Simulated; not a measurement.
**Step by step: energy of configuration A over configuration B**

Subject: the energy of configuration A over configuration B. The value is E(A) − E(B).

A: a supercell of 64 sites of Al (fcc, Fm-3m) with H off the lattice sites (4 Al at 1.87 Å); spin state with PBE: run without spin.

B: a supercell of 64 sites of Al (fcc, Fm-3m) with H off the lattice sites (6 Al at 2.06 Å); spin state with PBE: run without spin.

Setting: static, neutral cells (PAW) whose structures rest at the PBE level. The program runs with its PAW set soft_1. Other levels take these structures. The lattices are those relaxed with PBE, so at other levels the solids can be strained, which adds to the spread. Larger cells are relaxed from a start prepared with the learned potential CHGNet, on a coarser mesh till forces fall under 0.03 eV/Å, which some starts already meet. A dispersion term (D3(BJ), or D4 for r2SCAN) was computed beside these levels and is taken off wherever the name lacks it. Space groups of crystals are read within 0.01 Å. Cell A has symmetry F-43m within 0.02 Å and got no random move, so less symmetric positions, which may lie lower, weren't tried. Cell B has symmetry Fm-3m within 0.02 Å and got no random move, so less symmetric positions, which may lie lower, weren't tried.

Total energies of the cells in eV, at zero smearing width. They compare only within one column; the weights balance every element.

```json
[
 {"cell": "A: Al:H_i", "atoms": "65", "weight": "+1", "PBE": "-34415.61996", "r2SCAN+D4": "-34609.16714"},
 {"cell": "B: Al:H_i", "atoms": "65", "weight": "−1", "PBE": "-34415.55188", "r2SCAN+D4": "-34609.07265"}
]
```

PBE: (-34415.61996) − (-34415.55188) = -0.068 eV.

r2SCAN+D4: (-34609.16714) − (-34609.07265) = -0.094 eV.

What follows from the PBE value: Fcc has two tetrahedral sites (A) for each octahedral one (B), which doubles the ratio of hydrogen on A sites to hydrogen on B sites. Per site, without zero-point energy (which matters for H) or entropy terms, and if both sites are minima, the ratio of A to B in equilibrium is exp(−ΔE/k_BT) with ΔE = -0.068 eV: 14 at 300 K and 2.2 at 1000 K.
